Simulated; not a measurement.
Step 1 of the relaxation of Cl on the Pt site in fcc Pt, charge 0: positions (Å) and forces (eV/Å). These are PBE, PAW (plane waves to 420 eV) values and carry that method's errors. 6×6×6 shifted k-points, no spin polarisation. The relaxation began from host sites. No random moves were made, so the site's symmetry is held.

```
32
Lattice="7.9400 0.0000 0.0000 0.0000 7.9400 0.0000 0.0000 0.0000 7.9400" Properties=species:S:1:pos:R:3:forces:R:3 pbc="T T T"
Cl     0.0000     0.0000     0.0000    0.0000    0.0000    0.0000
Pt     0.0000     1.9850     1.9850    0.0000    0.1603    0.1603
Pt     1.9850     0.0000     1.9850    0.1603    0.0000    0.1603
Pt     1.9850     1.9850     0.0000    0.1603    0.1603    0.0000
Pt     0.0000     0.0000     3.9700    0.0000    0.0000    0.0000
Pt     0.0000     1.9850     5.9550    0.0000    0.1603   -0.1603
Pt     1.9850     0.0000     5.9550    0.1603    0.0000   -0.1603
Pt     1.9850     1.9850     3.9700    0.0038    0.0038    0.0000
Pt     0.0000     3.9700     0.0000    0.0000    0.0000    0.0000
Pt     0.0000     5.9550     1.9850    0.0000   -0.1603    0.1603
Pt     1.9850     3.9700     1.9850    0.0038    0.0000    0.0038
Pt     1.9850     5.9550     0.0000    0.1603   -0.1603    0.0000
Pt     0.0000     3.9700     3.9700    0.0000    0.0000    0.0000
Pt     0.0000     5.9550     5.9550    0.0000   -0.1603   -0.1603
Pt     1.9850     3.9700     5.9550    0.0038    0.0000   -0.0038
Pt     1.9850     5.9550     3.9700    0.0038   -0.0038    0.0000
Pt     3.9700     0.0000     0.0000    0.0000    0.0000    0.0000
Pt     3.9700     1.9850     1.9850    0.0000    0.0038    0.0038
Pt     5.9550     0.0000     1.9850   -0.1603    0.0000    0.1603
Pt     5.9550     1.9850     0.0000   -0.1603    0.1603    0.0000
Pt     3.9700     0.0000     3.9700    0.0000    0.0000    0.0000
Pt     3.9700     1.9850     5.9550    0.0000    0.0038   -0.0038
Pt     5.9550     0.0000     5.9550   -0.1603    0.0000   -0.1603
Pt     5.9550     1.9850     3.9700   -0.0038    0.0038    0.0000
Pt     3.9700     3.9700     0.0000    0.0000    0.0000    0.0000
Pt     3.9700     5.9550     1.9850    0.0000   -0.0038    0.0038
Pt     5.9550     3.9700     1.9850   -0.0038    0.0000    0.0038
Pt     5.9550     5.9550     0.0000   -0.1603   -0.1603    0.0000
Pt     3.9700     3.9700     3.9700    0.0000    0.0000    0.0000
Pt     3.9700     5.9550     5.9550    0.0000   -0.0038   -0.0038
Pt     5.9550     3.9700     5.9550   -0.0038    0.0000   -0.0038
Pt     5.9550     5.9550     3.9700   -0.0038   -0.0038    0.0000
```

The cell's energy here lies 0.028 eV above the relaxed end, reached after 4 steps.
